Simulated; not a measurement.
A periodic model of amorphous In₂₄O₃₉Sb₂:

```yaml
crystal:
  lattice:
    - [9.71646, -0.16919, 0.24104]
    - [-0.16919, 10.14856, -0.02463]
    - [0.24104, -0.02463, 9.50784]
  atoms:
    - { symbol: In, position: [0.17451, 0.39587, 0.26779] }
    - { symbol: In, position: [0.71945, 0.82228, 0.33650] }
    - { symbol: In, position: [0.54526, 0.50652, 0.54912] }
    - { symbol: In, position: [0.83652, 0.44599, 0.32406] }
    - { symbol: In, position: [0.88274, 0.63642, 0.05521] }
    - { symbol: In, position: [0.49715, 0.34571, 0.15486] }
    - { symbol: In, position: [0.23790, 0.43871, 0.84313] }
    - { symbol: In, position: [0.56855, 0.59924, 0.91884] }
    - { symbol: In, position: [0.34874, 0.97461, 0.32724] }
    - { symbol: In, position: [0.11929, 0.93471, 0.69132] }
    - { symbol: In, position: [0.82791, 0.27001, 0.00693] }
    - { symbol: In, position: [0.04901, 0.75653, 0.32054] }
    - { symbol: In, position: [0.51861, 0.21705, 0.82114] }
    - { symbol: In, position: [0.92876, 0.35739, 0.62290] }
    - { symbol: In, position: [0.62259, 0.16027, 0.43912] }
    - { symbol: In, position: [0.21896, 0.14471, 0.02673] }
    - { symbol: In, position: [0.18584, 0.62891, 0.57721] }
    - { symbol: In, position: [0.50793, 0.85383, 0.66907] }
    - { symbol: In, position: [0.79892, 0.04670, 0.71202] }
    - { symbol: In, position: [0.82102, 0.69947, 0.66811] }
    - { symbol: In, position: [0.93743, 0.94957, 0.03442] }
    - { symbol: In, position: [0.00820, 0.10463, 0.37466] }
    - { symbol: In, position: [0.27574, 0.79231, 0.94850] }
    - { symbol: In, position: [0.31667, 0.24547, 0.55992] }
    - { symbol: O, position: [0.71697, 0.85674, 0.56158] }
    - { symbol: O, position: [0.17684, 0.96941, 0.91238] }
    - { symbol: O, position: [0.58674, 0.98921, 0.27315] }
    - { symbol: O, position: [0.67699, 0.29977, 0.27156] }
    - { symbol: O, position: [0.84595, 0.65478, 0.28346] }
    - { symbol: O, position: [0.57965, 0.65131, 0.70104] }
    - { symbol: O, position: [0.06233, 0.76143, 0.07639] }
    - { symbol: O, position: [0.34055, 0.59795, 0.93581] }
    - { symbol: O, position: [0.78615, 0.49847, 0.54368] }
    - { symbol: O, position: [0.28719, 0.79760, 0.70280] }
    - { symbol: O, position: [0.85955, 0.23961, 0.78777] }
    - { symbol: O, position: [0.60743, 0.36015, 0.95145] }
    - { symbol: O, position: [0.30059, 0.24176, 0.79828] }
    - { symbol: O, position: [0.40313, 0.83495, 0.14934] }
    - { symbol: O, position: [0.25592, 0.79301, 0.39250] }
    - { symbol: O, position: [0.58549, 0.04700, 0.72575] }
    - { symbol: O, position: [0.73727, 0.06853, 0.98707] }
    - { symbol: O, position: [0.06528, 0.49210, 0.72740] }
    - { symbol: O, position: [0.92703, 0.92730, 0.28942] }
    - { symbol: O, position: [0.42664, 0.06711, 0.50157] }
    - { symbol: O, position: [0.12764, 0.10682, 0.56510] }
    - { symbol: O, position: [0.26582, 0.35108, 0.06720] }
    - { symbol: O, position: [0.00138, 0.31640, 0.39433] }
    - { symbol: O, position: [0.53252, 0.68222, 0.40374] }
    - { symbol: O, position: [0.20175, 0.09257, 0.24858] }
    - { symbol: O, position: [0.36674, 0.34242, 0.34884] }
    - { symbol: O, position: [0.10591, 0.56188, 0.37578] }
    - { symbol: O, position: [0.51560, 0.83443, 0.90348] }
    - { symbol: O, position: [0.82131, 0.14076, 0.51096] }
    - { symbol: O, position: [0.99558, 0.15041, 0.07133] }
    - { symbol: O, position: [0.91782, 0.43675, 0.10886] }
    - { symbol: O, position: [0.54219, 0.30200, 0.59882] }
    - { symbol: O, position: [0.01701, 0.76403, 0.56882] }
    - { symbol: O, position: [0.78733, 0.61441, 0.87046] }
    - { symbol: O, position: [0.45294, 0.10946, 0.03658] }
    - { symbol: O, position: [0.91832, 0.90606, 0.80345] }
    - { symbol: O, position: [0.55526, 0.56165, 0.13999] }
    - { symbol: O, position: [0.73294, 0.82570, 0.09816] }
    - { symbol: O, position: [0.32762, 0.47615, 0.61469] }
    - { symbol: Sb, position: [0.58128, 0.95386, 0.05806] }
    - { symbol: Sb, position: [0.39513, 0.65210, 0.25486] }
```

Calculation: PBE, scalar-relativistic without spin-orbit coupling (plane waves to 420 eV, PAW). Neutral PBE cell, which sets pressure and energy: sampling: a 2×2×2 Γ-centred mesh; Fermi-Dirac width 0.02 eV; no spin polarisation.

A CHGNet melt-quench gave the starting glass, which DFT then relaxed. O atoms were pushed apart under 1.9 Å during the dynamics, to hinder bonds among them. The hot cell started wider than the set density and was brought back towards it in steps. It is the lowest in DFT energy of 2 quenches. It is a model cell: composition and starting density were chosen by hand, and all elements were melted together. No dispersion term was used. Its density started from a set value of 6.42 and ended at 6.42 g/cm³. The quench (nominally 330 K/ps over its main leg) was far faster than any real one, so the model tends to hold more defects than a real film. A cell of this size samples the disorder only roughly. The volume was held where the preparation left it and the shape relaxed.

Task: Give the pressure and the spacing of the highest filled and lowest empty levels.

Result: 
The pressure on a 2×2×2 Γ-centred mesh is -16.9 kbar, the largest force and stress component on that mesh (the relaxation ran on the zone centre alone) comes out as 0.10 eV/Å and 1.8 GPa and the gap on a 2×2×2 Γ-centred mesh (PBE) is closed: the bands overlap by 0.75 eV.

Task: At PBE and the zone centre, how localised are the states just below and above the Fermi level (participation number: the atoms over which a state spreads)?

Result: The highest filled state is spread over 17.3 atoms' worth, largest on Sb65, with weights by element (charge in smoothed Voronoi cells) O 0.60, In 0.22, Sb 0.17. The lowest empty state is spread over 43.2 atoms' worth, largest on Sb64, with weights by element (charge in smoothed Voronoi cells) O 0.63, In 0.28, Sb 0.08.

At the zone centre, 1.99 eV separates these two states. On the 2×2×2 mesh the bands overlap and the levels at the Fermi energy are partly filled. A closed spacing in one fast-quenched cell at PBE doesn't show the material to be a metal.

Cut-offs for bonds: In-In 3.12 Å, In-O 2.74 Å, In-Sb 3.09 Å, O-O 1.58 Å, O-Sb 2.46 Å, Sb-Sb 3.25 Å. Two cations that share two anions don't count as bonded, nor two that share one unless they lie closer than In-In 3.04 Å, In-Sb 3.01 Å, Sb-Sb 2.97 Å.
